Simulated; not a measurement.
SnO2: response to strain

Base system: SnO2 in the rutile structure (space group P4_2/mnm, No. 136; a = 4.769 Å, c = 3.212 Å). Axes: x, y, z lie along a, b, c of the conventional cell.

Strains are applied to the cell and any free atomic positions relax.

Computed with PBEsol (PAW, scalar-relativistic without spin-orbit coupling).

Candidates:
(a) tensor shear ε_xz = +0.67 %
(b) tensor shear ε_xz = +1.33 %
(c) tensor shear ε_xz = +1.00 %
(d) tensor shear ε_xz = +2.00 %
(e) tensor shear ε_xz = +1.67 %

Notes on the quantities. energy relative to the base: free energy F.

Order them by energy relative to the base, highest first.

(d) tensor shear ε_xz = +2.00 % (+5.4 meV/atom), (e) tensor shear ε_xz = +1.67 % (+3.8 meV/atom), (b) tensor shear ε_xz = +1.33 % (+2.4 meV/atom), (c) tensor shear ε_xz = +1.00 % (+1.3 meV/atom), (a) tensor shear ε_xz = +0.67 % (+0.6 meV/atom)

Stability against distortions was not tested.
